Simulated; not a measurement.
## Response to strain in Ba

Base system: Ba in the bcc (W type) structure (space group Im-3m, No. 229; a = 4.8819 Å; relaxed with 0.1 eV smearing). Axes: x, y, z lie along the cube axes.

Strains are applied to the cell and any free atomic positions relax.

Computed with PBEsol (PAW; 420 eV plane waves; no spin-orbit coupling).

Notes on the quantities. energy relative to the base: free energy F.

| uniaxial strain ε_zz (%) | energy relative to the base (meV/atom) |
|---|---|
| -3 | 2.3 |
| -2.5 | ? |
| -2 | 1.0 |
| -1.5 | 0.6 |
| -1 | 0.3 |
| -0.5 | 0.1 |
| 0 | 0.0 |

Problem. Fit ΔE = Aε² + Bε³ (ε in %) to the rows shown and predict the withheld row.

Solution. Least squares on the printed values gives A = 0.267 and B = 0.0040 meV/atom (largest residual 0.0 meV/atom; B is too small to be resolved from energies rounded to 0.1 meV/atom, so even its sign carries no meaning); this predicts 1.6 meV/atom, and the run gives 1.6 meV/atom, in agreement.

No phonon test of stability was made.
